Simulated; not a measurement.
## Response to strain in ZrO2

Base system: ZrO2 (space group P4_2/nmc, No. 137; a = 3.621 Å, c = 5.284 Å). Axes: x, y, z lie along a, b, c of the conventional cell.

Strains are applied to the cell and any free atomic positions relax; under biaxial strain the out-of-plane vector relaxes too; under stress the whole cell relaxes.

All numbers come from PBE, no SOC, earlier PAW set.

```tsv
change	smallest direct gap	band gap	gap character
base	4.14 eV	4.04 eV	indirect, k = (0.222, 0.222, 0) in the run's primitive reciprocal basis → Γ
biaxial strain −2.33 %, plane normal [001], relaxed out of plane	4.30 eV	4.25 eV	indirect, Z → Γ
tensor shear ε_xz = −0.76 %	4.14 eV	4.05 eV	indirect, k = (0.222, 0.222, 0) in the run's primitive reciprocal basis → Γ
uniaxial stress, 2 GPa tension along z	?	?	indirect, Z → Γ
```

**Question.** Complete the table.

**Answer.** 
- uniaxial stress, 2 GPa tension along z, smallest direct gap: 4.16 eV
- uniaxial stress, 2 GPa tension along z, band gap: 4.09 eV

Stability under load was not tested beyond the relaxation. This is not the structure that ZrO2 has at room temperature and ambient pressure. k-point labels follow each cell's own Brillouin zone.
